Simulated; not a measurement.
Start from NaI in the rock salt structure (space group Fm-3m, No. 225; a = 6.5281 Å). Axes: x, y, z lie along the cube axes.

Calculations: unnamed code, PBE, PAW, cutoff 420 eV, no spin-orbit coupling.

Base values:

Valley order: Γ 3.58 eV; X along ⟨100⟩ 4.48 eV
Electron mass: 0.27 mₑ (at Γ)

It is then changed as follows: compressive biaxial strain of 0.83 % in the plane normal to [111], as in epitaxy on a mismatched substrate; the out-of-plane cell vector and the atoms relax.

**Question.** Predict the new valley order, energy relative to the base and electron mass.

**Answer.** The valley order (the lowest conduction-band minima on the path, energy above the VBM, named in the base's zone) becomes Γ 3.58 eV; X along [010] 4.46 eV; L along [1-1-1] 5.06 eV (base: Γ 3.58 eV; X along ⟨100⟩ 4.48 eV); the energy grows by 0.4 meV/atom; the electron mass remains 0.27 mₑ (at Γ).

With I present, leaving out spin-orbit coupling can change the band edges. The levels and masses belong to the bands next to the band gap. Masses are band curvatures over ±0.01 Å⁻¹ around the edge. No phonon test of stability was made.
